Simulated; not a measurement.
Consider the energy of the reaction as written. Reaction: 2 cell B → cell A + 1/2 O2 (gas). The sign is products less reactants.

Cell A: cell B doubled along a, with one oxygen vacancy at a grain boundary, of composition Mg48O47, 3.22 g/cm³, strained in plane, with a, b and their angle held at those of MgO (rock salt, Fm-3m); spin state with PBE: run without spin, k-point mesh 4×3×1.
```
CELL_PARAMETERS angstrom
      6.01657     0.00000     0.00000
      0.00000     7.36875     0.01458
      0.00000     0.04416    22.33712
ATOMIC_POSITIONS crystal
  Mg 0.00000 0.31780 0.10029
  O  0.24994 0.48582 0.14478
  Mg 0.25001 0.98909 0.14416
  O  0.00000 0.81914 0.09949
  Mg 0.25000 0.64378 0.07133
  Mg 0.24981 0.31314 0.22096
  O  0.00000 0.50435 0.02525
  O  0.00000 0.14955 0.18370
  Mg 0.00000 0.01144 0.02700
  Mg 0.00000 0.64883 0.18404
  O  0.25003 0.15055 0.07094
  O  0.24986 0.81496 0.22039
  Mg 0.00000 0.30962 0.33810
  O  0.25186 0.47904 0.38111
  Mg 0.24937 0.97886 0.38244
  O  0.00000 0.81216 0.33821
  Mg 0.24988 0.64893 0.29867
  Mg 0.25521 0.28671 0.45414
  O  0.00000 0.48334 0.26168
  O  0.00000 0.14960 0.41247
  Mg 0.00000 0.98500 0.26144
  Mg 0.00000 0.65005 0.41220
  O  0.24945 0.14824 0.29846
  O  0.25130 0.79149 0.45758
  Mg 0.00000 0.49338 0.60563
  O  0.24992 0.31659 0.64557
  Mg 0.25179 0.81424 0.64529
  O  0.00000 0.98512 0.60147
  Mg 0.25412 0.15458 0.57227
  Mg 0.25119 0.48781 0.72290
  O  0.00000 0.65163 0.68530
  Mg 0.00000 0.78829 0.52557
  Mg 0.00000 0.15216 0.68483
  O  0.24982 0.65367 0.57247
  O  0.24996 0.98584 0.72184
  Mg 0.00000 0.48920 0.83986
  O  0.25000 0.31867 0.88406
  Mg 0.24998 0.81745 0.88366
  O  0.00000 0.98618 0.83886
  Mg 0.24972 0.14975 0.79983
  Mg 0.24996 0.51075 0.95734
  O  0.00000 0.31669 0.76311
  O  0.00000 0.64957 0.91261
  Mg 0.00000 0.81494 0.76272
  Mg 0.00000 0.14258 0.91250
  O  0.24994 0.65041 0.79987
  O  0.25000 0.00315 0.95858
  Mg 0.50000 0.31782 0.10030
  O  0.75006 0.48582 0.14478
  Mg 0.74999 0.98909 0.14416
  O  0.50000 0.81913 0.09953
  Mg 0.75000 0.64378 0.07133
  Mg 0.75019 0.31314 0.22096
  O  0.50000 0.50441 0.02525
  O  0.50000 0.14944 0.18377
  Mg 0.50000 0.01146 0.02700
  Mg 0.50000 0.64875 0.18404
  O  0.74997 0.15055 0.07094
  O  0.75014 0.81496 0.22039
  Mg 0.50000 0.30937 0.33741
  O  0.74814 0.47904 0.38111
  Mg 0.75063 0.97886 0.38244
  O  0.50000 0.81293 0.33752
  Mg 0.75012 0.64893 0.29867
  Mg 0.74479 0.28671 0.45414
  O  0.50000 0.48316 0.26143
  O  0.50000 0.14759 0.41081
  Mg 0.50000 0.98494 0.26139
  Mg 0.50000 0.65418 0.41099
  O  0.75055 0.14824 0.29846
  O  0.74870 0.79149 0.45758
  Mg 0.50000 0.48448 0.60061
  O  0.75008 0.31659 0.64557
  Mg 0.74821 0.81424 0.64529
  O  0.50000 0.98244 0.60180
  Mg 0.74588 0.15458 0.57227
  Mg 0.74881 0.48781 0.72290
  O  0.50000 0.29672 0.52481
  O  0.50000 0.65160 0.68541
  Mg 0.50000 0.78757 0.52567
  Mg 0.50000 0.15239 0.68550
  O  0.75018 0.65367 0.57247
  O  0.75004 0.98584 0.72184
  Mg 0.50000 0.48911 0.84000
  O  0.75000 0.31867 0.88406
  Mg 0.75002 0.81745 0.88366
  O  0.50000 0.98614 0.83884
  Mg 0.75028 0.14975 0.79983
  Mg 0.75004 0.51075 0.95734
  O  0.50000 0.31649 0.76326
  O  0.50000 0.64960 0.91263
  Mg 0.50000 0.81474 0.76283
  Mg 0.50000 0.14253 0.91248
  O  0.75006 0.65041 0.79987
  O  0.75000 0.00315 0.95858
```

Cell B: a periodic bicrystal of rock-salt MgO with two grain boundaries parallel to a and b, of composition Mg24O24, 3.25 g/cm³, strained in plane, with a, b and their angle held at those of MgO (rock salt, Fm-3m); spin state with PBE: run without spin, k-point mesh 7×3×1.
```xyz
48
Lattice="3.0083 0.0000 0.0000 0.0000 7.3688 0.0000 0.0000 0.0000 22.2658" Properties=species:S:1:pos:R:3 pbc="T T T"
Mg     0.0000     2.3365     2.2367
O      1.5041     3.5792     3.2349
Mg     1.5041     7.2856     3.2138
O      0.0000     6.0316     2.2204
Mg     1.5041     4.7357     1.5899
Mg     1.5041     2.3105     4.9350
O      0.0000     3.7090     0.5615
O      0.0000     1.1042     4.1032
Mg     0.0000     0.0782     0.5949
Mg     0.0000     4.7829     4.1056
O      1.5041     1.1028     1.5849
O      1.5041     6.0100     4.9181
Mg     0.0000     2.2935     7.5534
O      1.5041     3.5476     8.5468
Mg     1.5041     7.2427     8.5305
O      0.0000     5.9999     7.5323
Mg     1.5041     4.7962     6.6616
Mg     1.5041     2.1323    10.1723
O      0.0000     3.5691     5.8491
O      0.0000     1.1076     9.1824
Mg     0.0000     7.2686     5.8322
Mg     0.0000     4.8435     9.1774
O      1.5041     1.1062     6.6640
O      1.5041     5.8703    10.2057
Mg     0.0000     3.5585    13.3696
O      1.5041     2.3158    14.3678
Mg     1.5041     5.9782    14.3467
O      0.0000     7.2322    13.3533
Mg     1.5041     1.1593    12.7227
Mg     1.5041     3.5845    16.0679
O      0.0000     2.1860    11.6944
O      0.0000     4.7909    15.2361
Mg     0.0000     5.8168    11.7278
Mg     0.0000     1.1121    15.2385
O      1.5041     4.7922    12.7177
O      1.5041     7.2538    16.0510
Mg     0.0000     3.6015    18.6863
O      1.5041     2.3474    19.6796
Mg     1.5041     6.0211    19.6634
O      0.0000     7.2639    18.6652
Mg     1.5041     1.0988    17.7945
Mg     1.5041     3.7627    21.3051
O      0.0000     2.3259    16.9820
O      0.0000     4.7874    20.3153
Mg     0.0000     5.9952    16.9651
Mg     0.0000     1.0515    20.3102
O      1.5041     4.7888    17.7969
O      1.5041     7.3935    21.3386
```

Reference: an isolated O2 molecule (triplet) in a box of 11 × 11 × 13 Å.

Plane-wave PAW calculations with the program, its PAW set soft_1, cutoff 420 eV, 500 eV for r2SCAN. The structures are at rest with PBE, within the held lattices; other levels are single points on them. HSE06 runs on coarser k-point meshes, mended by the PBE difference between the two meshes. Neutral cells; Fermi-Dirac smearing of at most 0.05 eV in the solids, energies taken to zero width. The lattices are those relaxed with PBE or held as stated, so at other levels the solids can be strained, which adds to the spread. Larger cells are relaxed from a start prepared with the learned potential CHGNet, on a coarser mesh till forces fall under 0.03 eV/Å, which some starts already meet. A dispersion term (D3(BJ), or D4 for r2SCAN) was computed beside these levels and is taken off wherever the name lacks it. Space groups of crystals are read within 0.01 Å. No zero-point or thermal terms. Cells are local rest points, mostly with their start's symmetry. Values are for these cell sizes. The cells' k-point meshes differ in density, so the last digit is unsettled. Cell A has symmetry Pm within 0.02 Å and got no random move, so less symmetric positions, which may lie lower, weren't tried. Cell B has symmetry Pnma within 0.02 Å and got no random move, so less symmetric positions, which may lie lower, weren't tried.

Problem. What value does r2SCAN give?

Solution. 6.53 eV, for 2 cell B → cell A + 1/2 O2 (gas).

Problem. How does the value move with the functional?

Solution. 
```tsv
Level	value (eV)	less r2SCAN
PBE	5.88	-0.65
HSE06	6.18	-0.35
```

The levels shown span 0.65 eV, from PBE (5.88) to r2SCAN (6.53).
